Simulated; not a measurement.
Start from TlBiS$_{2}$ (space group R-3m, No. 166; a = 4.1572 Å, c = 22.3342 Å (hexagonal axes)).

Calculations: unnamed code, PBE, PAW, cutoff 420 eV, no SOC.

Strains are applied to the cell and any free atomic positions relax.

One change was made to it. Results:

```tsv
quantity	base	after
width of the top valence band	1.72 eV	2.25 eV
band gap	0.50 eV	0.26 eV
valence-band top at Γ (three highest levels, from the VBM)	0.00, -1.44, -1.44 eV	0.00, -1.83, -1.83 eV
```

Q: Which of these changes matches the shifts?
A. isotropic strain −0.60 %
B. isotropic strain −1.80 %
C. isotropic strain −2.40 %
D. isotropic strain −1.20 %

A: C, isotropic strain −2.40 %. For comparison, the band gap in the other runs: isotropic strain −1.20 % gives 0.39 eV; isotropic strain −0.60 % gives 0.44 eV; isotropic strain −1.80 % gives 0.32 eV.

Spin-orbit coupling, missing from the scalar runs, can matter with Bi and Tl. Stability against distortions was not tested. The zero or small gap of TlBiS2 under isotropic strain −2.40 % can change with the level of theory.
